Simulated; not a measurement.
The parent structure is MgTe in the wurtzite structure (space group P6_3mc, No. 186; a = 4.561 Å, c = 7.413 Å). Axes: x lies along a and z along c of the hexagonal cell.

Perturbation: a pure shear with ε_xz = ε_zx = -0.0326, atoms relaxed at fixed cell.

Method: PBEsol, without spin-orbit coupling, earlier PAW set.

Q: Give the band edges at the high-symmetry points of the new zone, measured from its valence-band maximum.

A: 
```tsv
point	valence edge (eV)	conduction edge (eV)
Γ	0.00	2.24
Y	-0.56	2.96
M	-0.96	2.99
A	-0.35	3.27
L₂	-0.84	2.94
V₂	-0.57	2.96
```

The gap is 2.24 eV, direct at Γ.

Spin-orbit coupling, missing from the scalar runs, can matter with Te. The cells carry an imposed strain or load. No phonon test of stability was made. k-point labels follow each cell's own Brillouin zone.
